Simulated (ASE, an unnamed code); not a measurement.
One thermal frame of CoSi2, cell Co32Si64, held well above this temperature first [in the CHGNet run: it was liquid; mean temperature 1732 K (target 1730 K); density 4.44 g/cm³, volume +12 % from the start crystal's], 1730 K, computed in the unnamed code (plane waves, PAW) at several levels on the same positions and k-sampling (one point, (1/4, 1/4, 1/4)); no spin polarisation or spin-orbit coupling.

Warnings of the PBEsol run: pseudo functional mismatch. Warnings of the LDA run: pseudo functional mismatch. 

The frame comes from MD with CHGNet (ASE). The base level is PBE (cutoff 420 eV), whose static pressure on this k-sampling is 1.0 GPa. On the run's last frame a denser k-mesh moved the forces by 0.034 eV/Å rms, the static pressure by -0.01 GPa and the free energy by -1 meV/atom, which is about how far such values are converged. That check is the base level's. Differences between levels on one k-sampling err less than the absolute values. Cutoffs of the other levels: 500 eV for r2SCAN, the files' default (420 eV for most) otherwise. Volume per atom 14.36 Å³.

```json
[
 {"level": "PBE", "static pressure less the base's (GPa)": "0", "rms force change from the base (eV/Å)": "0", "cost": "(base)"},
 {"level": "r2SCAN", "static pressure less the base's (GPa)": "(withheld)", "rms force change from the base (eV/Å)": "(withheld)", "cost": "around 10 core-minutes (rough)"},
 {"level": "PBEsol", "static pressure less the base's (GPa)": "(withheld)", "rms force change from the base (eV/Å)": "(withheld)", "cost": "very roughly 100 core-seconds"},
 {"level": "LDA", "static pressure less the base's (GPa)": "(withheld)", "rms force change from the base (eV/Å)": "(withheld)", "cost": "roughly 100 core-seconds"}
]
```

Question: Some entries are withheld; supply them.

Answer: 
- r2SCAN, static pressure less the base's (GPa): -3.5
- r2SCAN, rms force change from the base (eV/Å): 0.11
- PBEsol, static pressure less the base's (GPa): -4.3
- PBEsol, rms force change from the base (eV/Å): 0.07
- LDA, static pressure less the base's (GPa): -7.3
- LDA, rms force change from the base (eV/Å): 0.15

The unnamed code is a quantum-chemistry and plane-wave program.
